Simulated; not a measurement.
Cubic perovskite SrVO3 was calculated with PBEsol (plane waves, PAW).

Run with plane-wave cutoff 520 eV, 18×18×18 k mesh, Fermi–Dirac smearing 0.043 eV (set by the program), no spin polarisation, scalar-relativistic PAW data made under PBE.

Computed at the level's own relaxed cell.

Hill averages of the elastic tensor: K = 200.0 GPa, G = 117.5 GPa. Volume 11.058 Å³/atom, mean atomic mass 37.312 u.

Q: Work out the density, the sound velocities of a polycrystal and the elastic Debye temperature, and Pugh's ratio at this level.

A: ρ = 1.66054 × 37.312/11.058 = 5.603 g/cm³. v_l = √[(K + 4G/3)/ρ] = 7.978 km/s and v_t = √(G/ρ) = 4.579 km/s. The mean follows from 3/v_m³ = 1/v_l³ + 2/v_t³: v_m = 5.086 km/s. Θ_D = (ħ/k_B) v_m (6π²/V)^(1/3) = 76.38 K Å s/km × 5.086 × 1.7495 Å⁻¹ = 680 K, counting all atoms of the cell. K/G = 1.70, to be set beside Pugh's rough bound of 1.75 between brittle and ductile metals.
